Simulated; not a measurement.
The reference is KMgF$_{3}$ in the cubic perovskite structure (space group Pm-3m, No. 221; a = 4.0541 Å). Axes: x, y, z lie along the cube axes.

All numbers come from PBE/PAW, no spin-orbit coupling.

Perturbation: the cell is scaled by 1.0180 in all directions; the atoms relax in the strained cell.

Task: Predict the stress tensor and what it implies for the stiffness.

Result: Stress of the strained cell less that of the base (GPa, compression positive):
```
  -3.15    0.00    0.00
   0.00   -3.15    0.00
   0.00    0.00   -3.15
```

Then B = −ΔP/(ΔV/V₀) with ΔV/V₀ = 0.0550 gives secant stiffness values (nonlinear terms included at this strain): B ≈ 57 GPa.

As a check, the harmonic strain energy −½ V₀ Δσ:ε is 7.1 meV/atom; the computed energy rise is 7.5 meV/atom.

Whether these cells are dynamically stable was not tested.
